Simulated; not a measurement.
Structure of amorphous germanium selenide (Ge₂₄Se₃₆) (periodic cell): The frame is taken from the quench, at a set temperature of 300 K (mean kinetic temperature of the stretch 299 K), run with the CHGNet potential and a short-range wall. The volume is set by the preparation, not predicted. It is a model cell: composition and starting density were chosen by hand, and all elements were melted together. Levels lie close to the Fermi energy in this frame, and no moments were tried. The stretch lasted under a few ps.

```
CELL_PARAMETERS angstrom
     12.07726     0.00000     0.00000
      0.00000    12.07726     0.00000
      0.00000     0.00000    12.07726
ATOMIC_POSITIONS crystal
  Ge 0.56491 0.18662 0.66911
  Ge 0.46048 0.91870 0.49631
  Ge 0.39314 0.53588 0.83234
  Ge 0.16707 0.79622 0.75205
  Ge 0.89060 0.78170 0.89148
  Ge 0.14688 0.19974 0.22448
  Ge 0.16393 0.62384 0.17443
  Ge 0.80077 0.44734 0.06103
  Ge 0.95491 0.81406 0.56593
  Ge 0.41932 0.88785 0.85050
  Ge 0.06995 0.54832 0.42150
  Ge 0.97725 0.26649 0.55840
  Ge 0.32835 0.90877 0.26073
  Ge 0.32436 0.33743 0.06829
  Ge 0.74325 0.38297 0.42542
  Ge 0.94522 0.96904 0.10458
  Ge 0.82556 0.70672 0.35634
  Ge 0.55784 0.87378 0.15005
  Ge 0.63401 0.63991 0.86271
  Ge 0.32335 0.22502 0.54065
  Ge 0.91411 0.01910 0.37684
  Ge 0.10051 0.43493 0.72637
  Ge 0.72361 0.13038 0.92838
  Ge 0.56976 0.38202 0.12741
  Se 0.74192 0.29964 0.20574
  Se 0.46268 0.04488 0.17962
  Se 0.56411 0.51549 0.72801
  Se 0.70025 0.05313 0.73337
  Se 0.35728 0.78105 0.66815
  Se 0.68818 0.55893 0.34285
  Se 0.07455 0.22291 0.72573
  Se 0.49029 0.33285 0.95329
  Se 0.61438 0.58102 0.06219
  Se 0.77025 0.77196 0.55349
  Se 0.82193 0.60705 0.82866
  Se 0.38124 0.09718 0.68785
  Se 0.05474 0.94784 0.67981
  Se 0.90967 0.04940 0.92342
  Se 0.95533 0.15202 0.21607
  Se 0.79064 0.32626 0.90045
  Se 0.08279 0.65343 0.61636
  Se 0.27658 0.98472 0.45478
  Se 0.80844 0.15892 0.50031
  Se 0.26827 0.56810 0.34588
  Se 0.61131 0.81679 0.79137
  Se 0.10487 0.32382 0.41216
  Se 0.18821 0.20341 0.01634
  Se 0.26514 0.51066 0.00216
  Se 0.15840 0.84532 0.17231
  Se 0.29523 0.41340 0.67182
  Se 0.39786 0.80447 0.03015
  Se 0.75196 0.93349 0.30018
  Se 0.52009 0.24379 0.47447
  Se 0.84515 0.78615 0.09609
  Se 0.01941 0.85356 0.37235
  Se 0.09942 0.71822 0.91561
  Se 0.42164 0.33899 0.24686
  Se 0.48619 0.77418 0.33777
  Se 0.97855 0.56245 0.22780
  Se 0.86262 0.45253 0.56373
```

All values below come from PBE, scalar-relativistic without spin-orbit coupling, PAW (unnamed code default set, large-core Se) (plane waves to 420 eV). Sampling: one k-point at (1/4, 1/4, 1/4); Fermi-Dirac width 0.05 eV; no spin polarisation. One k-point is coarse where levels lie close to the Fermi energy, as here: forces can move by some tenths of an eV/Å on a denser mesh.

**Question.** What static pressure (without the ions' kinetic part) does the frame have on this sampling and cutoff?

**Answer.** 5.5 kbar

**Question.** Give the DFT forces beside those of the CHGNet potential, and the mean absolute difference of the components.

**Answer.** 
```json
[
 {"atom": "Ge1", "Fx": "-0.77", "Fy": "-0.03", "Fz": "-0.24", "Fx CHGNet": "-0.32", "Fy CHGNet": "0.02", "Fz CHGNet": "-0.06"},
 {"atom": "Ge2", "Fx": "0.41", "Fy": "0.02", "Fz": "0.55", "Fx CHGNet": "-0.03", "Fy CHGNet": "-0.28", "Fz CHGNet": "-0.05"},
 {"atom": "Ge3", "Fx": "-0.28", "Fy": "-0.33", "Fz": "-1.38", "Fx CHGNet": "0.03", "Fy CHGNet": "0.02", "Fz CHGNet": "-0.30"},
 {"atom": "Ge4", "Fx": "0.06", "Fy": "-0.34", "Fz": "-1.49", "Fx CHGNet": "-0.05", "Fy CHGNet": "0.11", "Fz CHGNet": "-0.39"},
 {"atom": "Ge5", "Fx": "0.40", "Fy": "0.73", "Fz": "0.60", "Fx CHGNet": "0.35", "Fy CHGNet": "0.19", "Fz CHGNet": "0.34"},
 {"atom": "Ge6", "Fx": "1.12", "Fy": "-0.31", "Fz": "-0.13", "Fx CHGNet": "0.72", "Fy CHGNet": "-0.05", "Fz CHGNet": "-0.09"},
 {"atom": "Ge7", "Fx": "0.65", "Fy": "-0.36", "Fz": "0.57", "Fx CHGNet": "0.09", "Fy CHGNet": "0.01", "Fz CHGNet": "0.59"},
 {"atom": "Ge8", "Fx": "0.59", "Fy": "0.32", "Fz": "-0.20", "Fx CHGNet": "0.01", "Fy CHGNet": "-0.06", "Fz CHGNet": "0.17"},
 {"atom": "Ge9", "Fx": "1.08", "Fy": "-0.20", "Fz": "0.16", "Fx CHGNet": "0.70", "Fy CHGNet": "0.04", "Fz CHGNet": "0.15"},
 {"atom": "Ge10", "Fx": "0.57", "Fy": "0.52", "Fz": "-0.69", "Fx CHGNet": "0.14", "Fy CHGNet": "-0.13", "Fz CHGNet": "-0.19"},
 {"atom": "Ge11", "Fx": "0.64", "Fy": "-0.73", "Fz": "-0.68", "Fx CHGNet": "0.35", "Fy CHGNet": "-0.23", "Fz CHGNet": "-0.72"},
 {"atom": "Ge12", "Fx": "-0.92", "Fy": "0.53", "Fz": "0.04", "Fx CHGNet": "-0.39", "Fy CHGNet": "0.28", "Fz CHGNet": "-0.09"},
 {"atom": "Ge13", "Fx": "0.92", "Fy": "0.41", "Fz": "1.06", "Fx CHGNet": "0.33", "Fy CHGNet": "0.01", "Fz CHGNet": "0.35"},
 {"atom": "Ge14", "Fx": "0.13", "Fy": "-0.49", "Fz": "-0.16", "Fx CHGNet": "-0.03", "Fy CHGNet": "-0.29", "Fz CHGNet": "0.16"},
 {"atom": "Ge15", "Fx": "-0.78", "Fy": "-0.35", "Fz": "-0.30", "Fx CHGNet": "-0.13", "Fy CHGNet": "0.12", "Fz CHGNet": "-0.13"},
 {"atom": "Ge16", "Fx": "0.05", "Fy": "-0.74", "Fz": "-0.06", "Fx CHGNet": "0.01", "Fy CHGNet": "-0.52", "Fz CHGNet": "-0.13"},
 {"atom": "Ge17", "Fx": "-0.01", "Fy": "0.80", "Fz": "-0.24", "Fx CHGNet": "-0.20", "Fy CHGNet": "0.12", "Fz CHGNet": "-0.01"},
 {"atom": "Ge18", "Fx": "0.70", "Fy": "-0.63", "Fz": "0.03", "Fx CHGNet": "0.10", "Fy CHGNet": "-0.09", "Fz CHGNet": "0.17"},
 {"atom": "Ge19", "Fx": "0.12", "Fy": "-0.87", "Fz": "0.20", "Fx CHGNet": "-0.42", "Fy CHGNet": "-0.51", "Fz CHGNet": "0.56"},
 {"atom": "Ge20", "Fx": "-0.29", "Fy": "0.24", "Fz": "-0.07", "Fx CHGNet": "0.08", "Fy CHGNet": "-0.10", "Fz CHGNet": "-0.02"},
 {"atom": "Ge21", "Fx": "-1.27", "Fy": "0.79", "Fz": "-0.05", "Fx CHGNet": "-0.67", "Fy CHGNet": "0.53", "Fz CHGNet": "0.11"},
 {"atom": "Ge22", "Fx": "0.27", "Fy": "-0.28", "Fz": "0.56", "Fx CHGNet": "0.09", "Fy CHGNet": "-0.33", "Fz CHGNet": "-0.07"},
 {"atom": "Ge23", "Fx": "-0.51", "Fy": "0.06", "Fz": "0.41", "Fx CHGNet": "0.07", "Fy CHGNet": "0.05", "Fz CHGNet": "0.09"},
 {"atom": "Ge24", "Fx": "0.44", "Fy": "0.22", "Fz": "0.05", "Fx CHGNet": "0.35", "Fy CHGNet": "0.18", "Fz CHGNet": "-0.06"},
 {"atom": "Se25", "Fx": "-0.44", "Fy": "-0.12", "Fz": "-0.55", "Fx CHGNet": "-0.38", "Fy CHGNet": "0.24", "Fz CHGNet": "-0.35"},
 {"atom": "Se26", "Fx": "-0.96", "Fy": "0.29", "Fz": "0.49", "Fx CHGNet": "-0.45", "Fy CHGNet": "-0.15", "Fz CHGNet": "0.18"},
 {"atom": "Se27", "Fx": "0.14", "Fy": "-0.20", "Fz": "-0.21", "Fx CHGNet": "0.06", "Fy CHGNet": "-0.28", "Fz CHGNet": "-0.36"},
 {"atom": "Se28", "Fx": "0.05", "Fy": "0.12", "Fz": "0.06", "Fx CHGNet": "-0.20", "Fy CHGNet": "0.31", "Fz CHGNet": "-0.13"},
 {"atom": "Se29", "Fx": "-0.55", "Fy": "-0.17", "Fz": "1.24", "Fx CHGNet": "-0.22", "Fy CHGNet": "0.07", "Fz CHGNet": "0.30"},
 {"atom": "Se30", "Fx": "-0.71", "Fy": "-0.08", "Fz": "-0.09", "Fx CHGNet": "-0.17", "Fy CHGNet": "0.03", "Fz CHGNet": "-0.08"},
 {"atom": "Se31", "Fx": "-0.48", "Fy": "0.25", "Fz": "-0.72", "Fx CHGNet": "-0.21", "Fy CHGNet": "0.34", "Fz CHGNet": "-0.24"},
 {"atom": "Se32", "Fx": "-0.21", "Fy": "-0.67", "Fz": "-0.41", "Fx CHGNet": "-0.01", "Fy CHGNet": "-0.31", "Fz CHGNet": "-0.37"},
 {"atom": "Se33", "Fx": "0.07", "Fy": "0.12", "Fz": "0.57", "Fx CHGNet": "0.15", "Fy CHGNet": "-0.05", "Fz CHGNet": "-0.07"},
 {"atom": "Se34", "Fx": "-0.32", "Fy": "-0.24", "Fz": "0.37", "Fx CHGNet": "-0.24", "Fy CHGNet": "-0.02", "Fz CHGNet": "-0.07"},
 {"atom": "Se35", "Fx": "0.71", "Fy": "-0.92", "Fz": "-0.12", "Fx CHGNet": "0.63", "Fy CHGNet": "-0.29", "Fz CHGNet": "-0.03"},
 {"atom": "Se36", "Fx": "0.50", "Fy": "-0.02", "Fz": "0.55", "Fx CHGNet": "0.19", "Fy CHGNet": "-0.01", "Fz CHGNet": "0.34"},
 {"atom": "Se37", "Fx": "-0.20", "Fy": "-0.07", "Fz": "0.08", "Fx CHGNet": "-0.07", "Fy CHGNet": "-0.32", "Fz CHGNet": "-0.07"},
 {"atom": "Se38", "Fx": "0.62", "Fy": "-0.36", "Fz": "-0.07", "Fx CHGNet": "0.09", "Fy CHGNet": "-0.09", "Fz CHGNet": "0.10"},
 {"atom": "Se39", "Fx": "-0.87", "Fy": "-0.24", "Fz": "0.25", "Fx CHGNet": "-0.43", "Fy CHGNet": "0.16", "Fz CHGNet": "0.01"},
 {"atom": "Se40", "Fx": "-0.12", "Fy": "0.26", "Fz": "-0.28", "Fx CHGNet": "-0.07", "Fy CHGNet": "-0.06", "Fz CHGNet": "-0.21"},
 {"atom": "Se41", "Fx": "-0.38", "Fy": "0.70", "Fz": "-0.03", "Fx CHGNet": "-0.07", "Fy CHGNet": "0.21", "Fz CHGNet": "0.23"},
 {"atom": "Se42", "Fx": "-0.16", "Fy": "0.05", "Fz": "-1.06", "Fx CHGNet": "0.05", "Fy CHGNet": "-0.03", "Fz CHGNet": "-0.60"},
 {"atom": "Se43", "Fx": "1.09", "Fy": "-0.03", "Fz": "-0.35", "Fx CHGNet": "0.69", "Fy CHGNet": "-0.09", "Fz CHGNet": "0.00"},
 {"atom": "Se44", "Fx": "-0.97", "Fy": "0.23", "Fz": "-0.29", "Fx CHGNet": "-0.53", "Fy CHGNet": "0.19", "Fz CHGNet": "-0.15"},
 {"atom": "Se45", "Fx": "0.10", "Fy": "1.10", "Fz": "0.19", "Fx CHGNet": "-0.28", "Fy CHGNet": "0.68", "Fz CHGNet": "0.10"},
 {"atom": "Se46", "Fx": "-0.10", "Fy": "0.45", "Fz": "0.27", "Fx CHGNet": "-0.08", "Fy CHGNet": "0.17", "Fz CHGNet": "0.44"},
 {"atom": "Se47", "Fx": "-0.22", "Fy": "0.22", "Fz": "0.64", "Fx CHGNet": "0.12", "Fy CHGNet": "0.03", "Fz CHGNet": "0.04"},
 {"atom": "Se48", "Fx": "-0.87", "Fy": "0.87", "Fz": "0.94", "Fx CHGNet": "-0.36", "Fy CHGNet": "0.20", "Fz CHGNet": "0.24"},
 {"atom": "Se49", "Fx": "-0.14", "Fy": "-0.21", "Fz": "-0.70", "Fx CHGNet": "0.34", "Fy CHGNet": "0.05", "Fz CHGNet": "-0.01"},
 {"atom": "Se50", "Fx": "0.16", "Fy": "0.43", "Fz": "0.29", "Fx CHGNet": "-0.07", "Fy CHGNet": "0.18", "Fz CHGNet": "0.18"},
 {"atom": "Se51", "Fx": "-0.02", "Fy": "-1.02", "Fz": "0.11", "Fx CHGNet": "0.07", "Fy CHGNet": "-0.11", "Fz CHGNet": "-0.13"},
 {"atom": "Se52", "Fx": "0.00", "Fy": "0.14", "Fz": "-0.15", "Fx CHGNet": "-0.06", "Fy CHGNet": "-0.13", "Fz CHGNet": "-0.07"},
 {"atom": "Se53", "Fx": "0.71", "Fy": "0.08", "Fz": "0.29", "Fx CHGNet": "0.19", "Fy CHGNet": "-0.09", "Fz CHGNet": "0.24"},
 {"atom": "Se54", "Fx": "-0.10", "Fy": "0.05", "Fz": "-0.65", "Fx CHGNet": "0.05", "Fy CHGNet": "0.09", "Fz CHGNet": "-0.30"},
 {"atom": "Se55", "Fx": "1.01", "Fy": "-0.35", "Fz": "0.56", "Fx CHGNet": "0.40", "Fy CHGNet": "-0.36", "Fz CHGNet": "0.34"},
 {"atom": "Se56", "Fx": "-0.21", "Fy": "0.17", "Fz": "0.16", "Fx CHGNet": "-0.09", "Fy CHGNet": "0.14", "Fz CHGNet": "-0.13"},
 {"atom": "Se57", "Fx": "-0.56", "Fy": "0.03", "Fz": "0.06", "Fx CHGNet": "-0.39", "Fy CHGNet": "0.05", "Fz CHGNet": "0.03"},
 {"atom": "Se58", "Fx": "-0.98", "Fy": "0.49", "Fz": "-0.66", "Fx CHGNet": "-0.47", "Fy CHGNet": "0.51", "Fz CHGNet": "-0.18"},
 {"atom": "Se59", "Fx": "0.02", "Fy": "0.04", "Fz": "0.11", "Fx CHGNet": "0.09", "Fy CHGNet": "0.01", "Fz CHGNet": "0.09"},
 {"atom": "Se60", "Fx": "1.08", "Fy": "-0.33", "Fz": "0.54", "Fx CHGNet": "0.56", "Fy CHGNet": "-0.41", "Fz CHGNet": "0.32"}
]
```
(forces in eV/Å)
Mean absolute difference 0.295 eV/Å against an r.m.s. DFT component of 0.53 eV/Å.
